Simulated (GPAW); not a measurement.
## Input and output of a self-consistent single point for NiAgO₂ (R-3m, 4 atoms in the cell) (GPAW)

Method: LDA (Perdew-Wang 92), GPAW PAW datasets LDA (gpaw-data 1.0.1) (plane waves; GPAW 25.7.0).

The input file:

```python
from ase import Atoms
from ase.units import GPa
from gpaw import GPAW, PW

atoms = Atoms(['Ni', 'Ag', 'O', 'O'],
              cell=[[1.501335, 0.866796, 6.159483],
                    [-1.501335, 0.866796, 6.159483],
                    [0.000000, -1.733592, 6.159483]],
              scaled_positions=[[0.500000, 0.500000, 0.500000],
                                [0.000000, 0.000000, 0.000000],
                                [0.888086, 0.888086, 0.888086],
                                [0.111914, 0.111914, 0.111914]],
              pbc=True)

atoms.set_initial_magnetic_moments([2.0, 0.0, 0.0, 0.0])

calc = GPAW(spinpol=True,
            mode=PW(900),
            xc='LDA',
            kpts={'size': (8, 8, 8), 'gamma': True},
            occupations={'name': 'methfessel-paxton', 'width': 0.1, 'order': 0},
            nbands=-8,
            convergence={'density': 1e-05},
            symmetry={'symmorphic': False, 'tolerance': 0.0005},
            maxiter=150)

atoms.calc = calc

energy = atoms.get_potential_energy()
print('Energy (eV):', round(energy, 6))
forces = atoms.get_forces()
print('Forces (eV/Ang):')
print(forces.round(5))
stress = atoms.get_stress()
print('Stress (GPa, Voigt):', (stress / GPa).round(4))
```

Output, abridged:

```
Input parameters:
  convergence: {density: 1e-05}
  kpts: {gamma: True,
         size: (8, 8, 8)}
  maxiter: 150
  mode: {ecut: 900.0000000000001,
         name: pw}
  nbands: -8
  occupations: {name: methfessel-paxton,
                order: 0,
                width: 0.1}
  spinpol: True
  symmetry: {symmorphic: False,
             tolerance: 0.0005}

species:
  Ni:
    name: Nickel
    Z: 28.0
    valence: 16
    core: 12
    charge: 0.0
    file: Ni.LDA.gz

    # Using partial waves for Ni as LCAO basis

  Ag:
    name: Silver
    Z: 47.0
    valence: 17
    core: 30
    charge: 0.0
    file: Ag.LDA.gz

    # Using partial waves for Ag as LCAO basis

  O:
    name: Oxygen
    Z: 8.0
    valence: 6
    core: 2
    charge: 0.0
    file: O.LDA.gz

    # Using partial waves for O as LCAO basis

Reference energy: -189820.944260  # eV

Spin-polarized calculation.
Initial magnetic moment: 2.000000

Convergence criteria:
 Maximum [total energy] change in last 3 cyles: 0.0005 eV / valence electron
 Maximum integral of absolute [dens]ity change: 1e-05 electrons / valence electron
 Maximum integral of absolute [eigenst]ate change: 4e-08 eV^2 / valence electron
 Maximum number of scf [iter]ations: 150

Symmetries present (total): 12
Symmetries with fractional translations: 0
512 k-points: 8 x 8 x 8 Monkhorst-Pack grid + [1/16,1/16,1/16]
65 k-points in the irreducible part of the Brillouin zone
       k-points in crystal coordinates                weights
   0:     0.00000000    0.00000000    0.00000000          1/512
   1:     0.12500000    0.00000000   -0.12500000          6/512
   2:     0.12500000    0.00000000    0.00000000          6/512
   [... 7 lines left out ...]
          ...
  64:     0.50000000    0.50000000    0.50000000          1/512

Wave functions: Plane wave expansion
  Cutoff energy: 900.000 eV
  Number of coefficients (min, max): 2930, 2988
  Pulay-stress correction: 0.000000 eV/Ang^3 (de/decut=0.000000)

Occupation numbers: Methfessel-Paxton:
  width: 0.1000  # eV
  order: 0

Eigensolver

Densities:
  Coarse grid: 45*45*45 grid
  Fine grid: 90*90*90 grid
  Total Charge: 0.000000

Density mixing:
  Method: difference
  Backend: pulay
  Linear mixing parameter: 0.05
  old densities: 5
  Damping of long wavelength oscillations: 50

Hamiltonian:
  XC and Coulomb potentials evaluated on a 90*90*90 grid
  External potential:
    NoExternalPotential

Number of atoms: 4
Number of atomic orbitals: 32
Number of bands in calculation: 31
Number of valence electrons: 45
Bands to converge: occupied

Density initialized from atomic densities
  31 bands from LCAO basis set

Atomic positions and initial magnetic moments

Positions:
   0 Ni     0.000000    0.000000    9.239224    ( 0.0000,  0.0000,  2.0000)
   1 Ag     0.000000    0.000000    0.000000    ( 0.0000,  0.0000,  0.0000)
   2 O     -0.000000    0.000000   16.410452    ( 0.0000,  0.0000,  0.0000)
   3 O     -0.000000    0.000000    2.067997    ( 0.0000,  0.0000,  0.0000)

Unit cell:
           periodic     x           y           z      points  spacing
  1. axis:    yes    1.501335    0.866796    6.159483    45     0.0572
  2. axis:    yes   -1.501335    0.866796    6.159483    45     0.0572
  3. axis:    yes    0.000000   -1.733592    6.159483    45     0.0572

  Lengths:   6.398795   6.398795   6.398795
  Angles:   27.139362  27.139362  27.139366

Effective grid spacing dv^(1/3) = 0.0808

     iter     time        total  log10-change:  magmom
                         energy   eigst   dens
iter:   1 --:--:--   -29.831085                   +2.0006
iter:   2 --:--:--   -27.431476   -0.75  -1.23    +1.5664
iter:   3 --:--:--   -26.722721   -1.76  -1.38    +1.2158
iter:   4 --:--:--   -26.427714   -2.06  -1.52    +1.0326
iter:   5 --:--:--   -26.914111   -1.92  -1.69    +0.9665
iter:   6 --:--:--   -26.666614   -2.48  -1.78    +0.9548
iter:   7 --:--:--   -26.340955   -2.31  -2.06    +0.8539
iter:   8 --:--:--   -26.342288   -3.75  -2.66    +0.8430
iter:   9 --:--:--   -26.340229c  -4.06  -2.82    +0.7812
iter:  10 --:--:--   -26.340363c  -4.91  -3.10    +0.7685
iter:  11 --:--:--   -26.341003c  -5.71  -3.42    +0.7396
iter:  12 --:--:--   -26.341520c  -5.61  -3.39    +0.7058
iter:  13 --:--:--   -26.341768c  -5.64  -3.38    +0.6722
iter:  14 --:--:--   -26.341784c  -6.54  -3.38    +0.6630
iter:  15 --:--:--   -26.341825c  -6.46  -3.36    +0.6588
iter:  16 --:--:--   -26.341802c  -7.37  -3.32    +0.6591
iter:  17 --:--:--   -26.341755c  -5.90  -3.35    +0.6591
iter:  18 --:--:--   -26.341773c  -6.03  -3.67    +0.6591
iter:  19 --:--:--   -26.341725c  -5.99  -3.86    +0.6593
iter:  20 --:--:--   -26.341720c  -7.02  -4.28    +0.6593
iter:  21 --:--:--   -26.341721c  -7.84c -4.58    +0.6601
iter:  22 --:--:--   -26.341723c  -8.22c -4.89    +0.6612
iter:  23 --:--:--   -26.341724c  -8.49c -4.93    +0.6617
iter:  24 --:--:--   -26.341724c  -8.87c -4.98    +0.6624
iter:  25 --:--:--   -26.341725c  -8.65c -5.01c   +0.6627

Converged after 25 iterations.

Dipole moment: (0.000000, 0.000000, -0.000000) |e|*Ang

Total magnetic moment: (0.000000, 0.000000, 0.662702)
Local magnetic moments:
   0 Ni ( 0.000000,  0.000000,  0.507097)
   1 Ag ( 0.000000,  0.000000,  0.006712)
   2 O  ( 0.000000,  0.000000,  0.049873)
   3 O  ( 0.000000,  0.000000,  0.049873)

Energy contributions relative to reference atoms: (reference = -189820.944260)

Kinetic:        +10.273922
Potential:      -13.138297
External:        +0.000000
XC:             -23.948154
Entropy (-ST):   -0.013264
Local:           +0.477436
SIC:             +0.000000
--------------------------
Free energy:    -26.348357
Extrapolated:   -26.341725

Spin contamination: 0.007499 electrons
Showing only first 2 kpts
                      Up                     Down
 Kpt  Band  Eigenvalues  Occupancy  Eigenvalues  Occupancy
  0    20      3.43493    1.00000      3.84599    1.00000
  0    21      3.83223    1.00000      4.17003    1.00000
  0    22      6.32304    0.00000      6.79560    0.00000
  0    23      6.32305    0.00000      6.79588    0.00000

  1    20      4.00803    1.00000      4.35459    1.00000
  1    21      4.13185    1.00000      4.44006    1.00000
  1    22      5.59624    0.64278      6.11956    0.00000
  1    23      5.87804    0.00015      6.33650    0.00000

Fermi level: 5.62211

No gap
No difference between direct/indirect transitions
Energy (eV): -26.341725

Forces in eV/Ang:
  0 Ni   -0.00000   -0.00000   -0.00000
  1 Ag   -0.00000   -0.00000   -0.00000
  2 O     0.00000    0.00000   -1.03245
  3 O     0.00000   -0.00000    1.03245

Stress tensor:
     0.107233     0.000000     0.000000
     0.000000     0.107233     0.000000
     0.000000     0.000000     0.105043
Stress (GPa, Voigt): [17.1806 17.1806 16.8298  0.      0.      0.    ]
```

The run converged in 25 iterations. GPAW prints stress with tension positive.

At such cutoffs GPAW's stress carries a finite-basis (Pulay) error, which enters relaxed cells too; its log prints stress with tension positive.

The starting cell comes from a database of computed structures (which also holds hypothetical and non-ambient phases and stackings), without a prior relaxation at this level. With one magnetic atom in the cell only a parallel order is possible. Forces in this geometry exceed 1 eV/Å.

Cost on one core of a shared machine: roughly 20 min.
